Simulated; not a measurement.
Band offset of MgTe/CdTe (111) on InSb by the potential line-up, from a (111) superlattice of 12 double layers of MgTe and 3 of CdTe (both in the zinc blende type), in-plane lattice that of InSb; the cell holds Mg12Te15Cd3 (MgTe held in this type, which need not be the stable form). Offsets are the edge of CdTe less that of MgTe.

Methods: PBE (plane waves to 420 eV, PAW); HSE06 (plane waves to 420 eV, PAW). Geometries and values that name no level are of the first. No spin–orbit coupling; with elements this heavy it can move edges by tenths of an eV. Its k-point mesh 6×6×1, Fermi–Dirac width 0.01 eV. HSE06 ran on meshes of its own (6×6×2); its edges and gaps are taken over the mesh and over extra points off it, mostly where PBE has its edges.

```tsv
quantity (eV)	MgTe	CdTe
valence edge over the bulk's mean potential (HSE06)	-0.945	-0.661
conduction edge over the same (HSE06)	1.973	0.731
```

In the superlattice the mean electrostatic potential energy in CdTe lies +0.232 eV against that in MgTe (PBE).

Question: Work out the offsets and the type of alignment.

Answer: Valence: -0.661 − (-0.945) + (+0.232) = +0.52 eV. Conduction: 0.731 − (1.973) + (+0.232) = -1.01 eV. The junction is type I (straddling).
